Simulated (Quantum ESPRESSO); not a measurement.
## Worked example: self-consistent single point of Al₃Nb₁₀Si₃ (Fmm2, 16 atoms in the cell) in Quantum ESPRESSO

Computed with LDA (PZ), GBRV 1.5 ultrasoft (LDA) pseudopotentials (plane waves; Quantum ESPRESSO 7.5).

Input:

```fortran
&control
 calculation = 'scf',
 outdir = './tmp',
 pseudo_dir = './',
 tprnfor = .true.,
 tstress = .true.,
/
&system
 ibrav = 0,
 nat = 16,
 ntyp = 3,
 ecutwfc = 40,
 ecutrho = 320,
 occupations = 'smearing',
 smearing = 'marzari-vanderbilt',
 degauss = 0.019992,
/
&electrons
 conv_thr = 1.0d-9,
/
ATOMIC_SPECIES
Al    26.9815  al_lda_v1.uspp.F.UPF
Nb    92.9064  nb_lda_v1.uspp.F.UPF
Si    28.0850  si_lda_v1.uspp.F.UPF
ATOMIC_POSITIONS crystal
Al    0.24990000    0.24990000    0.25010000
Al    0.74990000    0.74990000    0.75010000
Al    0.66510000    0.66510000    0.33490000
Nb    0.22423000    0.57759000    0.42241000
Nb    0.57759000    0.22423000    0.77577000
Nb    0.77718000    0.41826000    0.58174000
Nb    0.41826000    0.77718000    0.22282000
Nb    0.27642000    0.07616000    0.92384000
Nb    0.07616000    0.27642000    0.72358000
Nb    0.72641000    0.92701000    0.07299000
Nb    0.92701000    0.72641000    0.27359000
Nb    0.74938000    0.24690000    0.25062000
Nb    0.24690000    0.74938000    0.75310000
Si    0.33467000    0.33467000    0.66533000
Si    0.83704000    0.16390000    0.83610000
Si    0.16390000    0.83704000    0.16296000
K_POINTS automatic
4 4 4  0 0 0
CELL_PARAMETERS angstrom
   0.00000000     7.32344100     7.34359700
   2.61664500     0.00000000     7.34359700
   2.61664500     7.32344100     0.00000000
```

Log, with long lists cut:

```
     Message from routine setup:
     using ibrav=0 with symmetry is DISCOURAGED, use correct ibrav instead
     G-vector sticks info
     --------------------
     sticks:   dense  smooth     PW     G-vecs:    dense   smooth      PW
     Sum        5461    2739    835               183525    64847   10871

     bravais-lattice index     =            0
     lattice parameter (alat)  =      19.5987  a.u.
     unit-cell volume          =    1899.3081 (a.u.)^3
     number of atoms/cell      =           16
     number of atomic types    =            3
     number of electrons       =       151.00
     number of Kohn-Sham states=           91
     kinetic-energy cutoff     =      40.0000  Ry
     charge density cutoff     =     320.0000  Ry
     scf convergence threshold =      1.0E-09
     mixing beta               =       0.7000
     number of iterations used =            8  plain     mixing
     Exchange-correlation= SLA  PZ   NOGX NOGC
                           (   1   1   0   0   0   0   0)

     crystal axes: (cart. coord. in units of alat)
               a(1) = (   0.000000   0.706134   0.708078 )
               a(2) = (   0.252300   0.000000   0.708078 )
               a(3) = (   0.252300   0.706134   0.000000 )

     reciprocal axes: (cart. coord. in units 2 pi/alat)
               b(1) = ( -1.981769  0.708081  0.706137 )
               b(2) = (  1.981769 -0.708081  0.706137 )
               b(3) = (  1.981769  0.708081 -0.706137 )

     ./al_lda_v1.uspp.F.UPF
     Pseudo is Ultrasoft + core correction, Zval =  3.0
     Using radial grid of  893 points,  3 beta functions with:
     Q(r) pseudized with  8 coefficients,  rinner =    0.900   0.900   0.900
                                                       0.900   0.900

     ./nb_lda_v1.uspp.F.UPF
     Pseudo is Ultrasoft + core correction, Zval = 13.0
     Using radial grid of  887 points,  6 beta functions with:
   [... lines left out ...]
         9        Nb     tau(   9) = (   0.2522998   0.5647239   0.2496541  )
        10        Nb     tau(  10) = (   0.2522998   0.5644838   1.1707501  )
        11        Nb     tau(  11) = (   0.2522998   0.8477849   1.1707501  )
        12        Nb     tau(  12) = (   0.1255242   0.7061344   0.7054438  )
        13        Nb     tau(  13) = (   0.3790755   0.7061344   0.7054438  )
        14        Si     tau(  14) = (   0.2522998   0.7061344   0.4739448  )
        15        Si     tau(  15) = (   0.2522998   1.1814617   0.7087434  )
        16        Si     tau(  16) = (   0.2522998   0.2308071   0.7087434  )

     number of k points=    18  Marzari-Vanderbilt smearing, width (Ry)=  0.0200
                       cart. coord. in units 2pi/alat
        k(    1) = (   0.0000000   0.0000000   0.0000000), wk =   0.0312500
        k(    2) = (   0.4954422   0.1770201  -0.1765343), wk =   0.2500000
        k(    3) = (  -0.9908845  -0.3540403   0.3530685), wk =   0.1250000
   [... 15 lines left out ...]

     Dense  grid:   183525 G-vectors     FFT dimensions: ( 120,  90,  90)

     Smooth grid:    64847 G-vectors     FFT dimensions: (  80,  60,  60)

     Initial potential from superposition of free atoms

     starting charge     150.9700, renormalised to     151.0000
     Self-consistent Calculation

     iteration #  1     ecut=    40.00 Ry     beta= 0.70
     Davidson diagonalization with overlap
     ethr =  1.00E-02,  avg # of iterations =  2.0

     total energy              =   -1229.36399675 Ry
     estimated scf accuracy    <       1.99104391 Ry

     iteration #  2     ecut=    40.00 Ry     beta= 0.70
     Davidson diagonalization with overlap
     ethr =  1.32E-03,  avg # of iterations =  4.6

     total energy              =   -1228.72554921 Ry
     estimated scf accuracy    <       5.79333165 Ry

     iteration #  3     ecut=    40.00 Ry     beta= 0.70
     Davidson diagonalization with overlap
     ethr =  1.32E-03,  avg # of iterations =  6.8

     total energy              =   -1228.96594806 Ry
     estimated scf accuracy    <      15.41582273 Ry

   [... 14 blocks of this kind left out ...]

     iteration # 18     ecut=    40.00 Ry     beta= 0.70
     Davidson diagonalization with overlap
     ethr =  1.10E-12,  avg # of iterations =  4.9

     total energy              =   -1230.18244311 Ry
     estimated scf accuracy    <          3.4E-09 Ry

     iteration # 19     ecut=    40.00 Ry     beta= 0.70
     Davidson diagonalization with overlap
     ethr =  1.10E-12,  avg # of iterations =  2.2
     End of self-consistent calculation

          k = 0.0000 0.0000 0.0000 (  8113 PWs)   bands (ev):

   -40.5745 -40.5381 -40.5355 -40.5172 -40.4983 -40.4955 -40.4667 -40.4643
   -40.4486 -40.2535 -17.5506 -16.8932 -16.8887 -16.8781 -16.8080 -16.8041
   -16.7969 -16.7716 -16.7631 -16.7596 -16.7506 -16.7062 -16.6941 -16.6813
   -16.6349 -16.6346 -16.5703 -16.5325 -16.5070 -16.4236 -16.4206 -16.4128
   -16.3985 -16.3981 -16.3885 -16.3867 -16.3834 -16.3730 -16.3599 -15.6488
     4.8541   6.3530   6.5390   7.1553   8.4988   9.6486   9.7768   9.7908
    10.4521  10.5387  10.7428  10.7668  10.9655  10.9975  11.0837  11.2173
    11.3870  11.6362  11.9440  12.0400  12.0743  12.2083  12.2154  12.3505
    12.4312  12.4729  12.7234  12.7661  13.0280  13.1044  13.3259  13.4031
    13.4544  13.6121  13.8272  14.2450  14.3232  14.9098  15.0140  15.1962
    15.5437  15.5601  15.7346  15.8034  15.9859  16.1632  16.1783  16.2611
    16.3114  16.7158  16.8579

          k = 0.4954 0.1770-0.1765 (  8110 PWs)   bands (ev):

   -40.5597 -40.5367 -40.5327 -40.5032 -40.4969 -40.4814 -40.4697 -40.4644
   -40.4557 -40.2942 -17.3003 -16.8990 -16.8860 -16.8649 -16.8563 -16.8225
   -16.7962 -16.7787 -16.7628 -16.7324 -16.7232 -16.7043 -16.6961 -16.6285
   -16.6144 -16.5865 -16.5750 -16.5302 -16.5023 -16.4511 -16.4383 -16.4335
   -16.4268 -16.4182 -16.4004 -16.3957 -16.3811 -16.3627 -16.3574 -15.9459
     5.2438   6.3502   6.5002   7.2541   8.5361   9.1353   9.6493   9.8368
    10.0247  10.1963  10.7623  10.9764  11.1737  11.2491  11.3709  11.5116
    11.6123  11.7076  11.8817  11.9911  12.3061  12.4149  12.4398  12.4789
    12.5218  12.6018  12.8634  12.9507  13.1143  13.2166  13.2750  13.3794
    13.3847  13.5759  13.7223  14.0929  14.3011  14.4799  14.8347  14.9325
    15.1823  15.4850  15.5428  15.7930  15.8289  15.8797  15.9060  15.9979
    16.3024  16.5145  16.6450

   [... 16 blocks of this kind left out ...]

     the Fermi energy is    14.0496 ev

!    total energy              =   -1230.18244311 Ry
     estimated scf accuracy    <          2.4E-10 Ry
     smearing contrib. (-TS)   =      -0.00015816 Ry
   [... lines left out ...]
     atom    4 type  2   force =    -0.00000000    0.00147413    0.00272491
     atom    5 type  2   force =     0.00000000   -0.00147413    0.00272491
     atom    6 type  2   force =     0.00000000   -0.00099331   -0.00330180
     atom    7 type  2   force =    -0.00000000    0.00099331   -0.00330180
     atom    8 type  2   force =     0.00000000   -0.00023831   -0.00489098
     atom    9 type  2   force =     0.00000000    0.00023831   -0.00489098
     atom   10 type  2   force =    -0.00000000    0.00203766    0.00760505
     atom   11 type  2   force =    -0.00000000   -0.00203766    0.00760505
     atom   12 type  2   force =     0.00231617   -0.00000000   -0.00305915
     atom   13 type  2   force =    -0.00231617    0.00000000   -0.00305915
     atom   14 type  3   force =     0.00000000    0.00000000    0.00632869
     atom   15 type  3   force =     0.00000000    0.00616273    0.00129135
     atom   16 type  3   force =     0.00000000   -0.00616273    0.00129135

     Total force =     0.020172     Total SCF correction =     0.000065

          total   stress  (Ry/bohr**3)                   (kbar)     P=     -155.76
  -0.00105031  -0.00000000  -0.00000000         -154.51       -0.00       -0.00
  -0.00000000  -0.00107785  -0.00000000           -0.00     -158.56       -0.00
  -0.00000000   0.00000000  -0.00104841           -0.00        0.00     -154.23

   JOB DONE.
```

The run converged in 19 iterations.

The starting cell comes from a database of computed structures (which also holds hypothetical and non-ambient phases and stackings), without a prior relaxation at this level. Its lattice was rescaled by a random factor within 2.5 % of one. Spin polarisation is off. With a pressure of about -16 GPa the cell is away from its equilibrium volume at this level.

Cost on one core of a shared machine: roughly 20 min.
